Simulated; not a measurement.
Start of a relaxation of rock salt AgBr, (001) cell, strained to BaO (held in plane at the lattice of BaO):

```xyz
4
Lattice="3.9412 0.0000 0.0000 0.0000 3.9412 0.0000 0.0000 0.0000 5.9622" Properties=species:S:1:pos:R:3 pbc="T T T"
Ag     0.0000     0.0000     0.0000
Br     1.9706     1.9706     0.0000
Ag     1.9706     1.9706     2.9811
Br     0.0000     0.0000     2.9811
```

The numbers are results of PBE (plane waves to 420 eV, PAW), not measurements. Spin–orbit coupling is left out. Its k-point mesh 8×8×5, Fermi–Dirac width 0.01 eV.

Held fixed: cell quantities a, b, angles; free forces relaxed under 0.01 eV/Å.

### Question
What does it relax into, and how much energy is released?

### Answer
The energy falls by 0.023 eV, and the end has space group I4/mmm, which the start had and the run cannot lower.

```xyz
4
Lattice="3.9412 0.0000 0.0000 0.0000 3.9412 0.0000 0.0000 0.0000 6.2401" Properties=species:S:1:pos:R:3 pbc="T T T"
Ag     0.0000     0.0000     0.0000
Br     1.9706     1.9706     0.0000
Ag     1.9706     1.9706     3.1201
Br     0.0000     0.0000     3.1201
```
